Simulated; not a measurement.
Partial pair distribution functions of a relaxed model of amorphous Ge45Se45, broadened by 0.06 Å; density 4.64 g/cm³. Calculation: PBE, scalar-relativistic without spin-orbit coupling, PAW (unnamed code default set, large-core Se) (plane waves to 420 eV).

It comes from a melt-quench run on a machine-learned potential (CHGNet), relaxed afterwards by DFT. The hot cell started wider than the set density and was brought back towards it in steps. It is the lowest in DFT energy of 8 quenches. It is a model cell: composition and starting density were chosen by hand, and all elements were melted together. No dispersion term was used. Its density started from a set value of 4.64 and ended at 4.64 g/cm³. Cooling (nominally 30 K/ps over its main leg) ran many orders faster than in experiment, which tends to leave more defects and strain. One small periodic cell is one sample of the glass; other quenches scatter about these values. The volume was held where the preparation left it and the shape relaxed, at a PBE pressure of 1.1 GPa. Stress components on the final sampling reach 1.1 GPa.

```csv
r (Å),g Ge-Se,g Ge-Ge,g Se-Se
2.20,0.02,0.00,0.00
2.30,0.55,0.00,0.00
2.40,3.13,0.09,0.00
2.50,5.65,1.08,0.00
2.60,5.56,1.57,0.00
2.70,1.99,0.99,0.00
2.80,0.70,0.89,0.00
2.90,0.69,0.68,0.00
3.00,0.64,0.70,0.00
3.10,0.43,0.89,0.05
3.20,0.42,0.71,0.40
3.30,0.56,0.96,0.71
3.40,0.60,1.28,1.02
3.50,0.64,1.96,1.88
3.60,1.02,1.53,2.45
3.70,0.98,1.06,3.03
3.80,1.15,1.19,2.92
3.90,1.02,1.44,2.54
4.00,0.98,1.52,1.85
4.10,0.95,1.14,1.61
4.20,0.96,1.06,1.30
4.30,0.99,1.03,0.69
4.40,0.96,0.71,0.93
4.50,0.90,0.78,0.66
4.60,0.70,0.83,0.54
4.70,0.71,0.90,0.29
4.80,0.65,0.87,0.41
4.90,0.62,0.77,0.62
5.00,0.81,0.78,0.73
5.10,0.86,0.96,0.65
5.20,1.07,0.83,0.60
5.30,1.09,0.68,0.54
5.40,1.15,0.83,0.59
5.50,1.22,1.02,0.84
5.60,1.12,0.99,1.40
5.70,1.29,0.99,1.30
5.80,1.26,1.17,1.28
5.90,1.18,1.11,1.33
6.00,1.23,0.82,1.09
```

Within 2.84 Å each Ge has 2.62 Se neighbours on average.
